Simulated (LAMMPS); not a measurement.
System: a symmetric tilt boundary about [001] in Fe (bcc), boundary plane (310).

Level of theory: classical MD, pair style eam/fs, file VFe_mm.eam.fs, run in LAMMPS.

Σ5, energy 1.01 J/m² at 0 K; heated in steps, 60 ps sampled at each, free outer surfaces; steps at which the grains lost their order are left out. The run starts from bcc grains; real iron is fcc over part of this temperature range.

| T (K) | disordered width (Å) | disordered share in the grains |
|---|---|---|
| 906 | 0.9 | 0.00 |
| 1268 | 1.2 | 0.00 |
| 1449 | 2.0 | 0.00 |
| 1630 | [?] | 0.00 |
| 1757 | [?] | 0.03 |

Question: Complete the blanks.

Answer: 
- 1757, disordered width (Å): 10.7
- 1630, disordered width (Å): 4.9
